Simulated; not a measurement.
CuI under load (space group F-43m), the program with PBEsol with spin-orbit coupling, rigid bands. Condition of this run: hydrostatic pressure 5 GPa with spin-orbit coupling (the target of the relaxation). The zincblende structure is held here, though real CuI takes other structures at this pressure. Band gap 1.23 eV, N_c = 1.48e18 cm⁻³ and N_v = 2.08e19 cm⁻³ at 300 K, conductivity masses of 0.154 mₑ (electrons) and 0.567 mₑ (holes). Take k_BT = 0.02585 eV.

### Question
A film of it is 3 nm thick. Estimate the confinement energies in an infinite well.

### Answer
ħ²π²/(2m t²) = 0.376 eV·nm²/(m/mₑ × t²) gives 271 meV for electrons and 73.7 meV for holes, so the gap would widen to about 1.57 eV. Finite barriers and nonparabolic bands lower this, and with several valleys or bands the heaviest mass along the normal sets the lowest level, not this average.

### Question
What thermal injection velocity √(2k_BT/πm) limits a ballistic channel?

### Answer
1.37e7 cm/s for electrons and 7.15e6 cm/s for holes, a ratio of √(m_h/m_e) = 1.92, for dilute carriers.

### Question
Find the intrinsic carrier density and the intrinsic Fermi level.

### Answer
n_i = √(N_c N_v) exp(−E_g/2k_BT) = 5.55e18 × exp(−23.79) = 2.6e8 cm⁻³. The level lies (k_BT/2) ln(N_v/N_c) = 34 meV from mid-gap (positive towards the conduction band). Each 0.1 eV added to the gap lowers n_i by a factor of 6.9.

Rigid bands with the computed gap, which PBEsol makes much too small for CuI, so the true intrinsic density is lower by many orders of magnitude; masses take one relaxation time for all states.
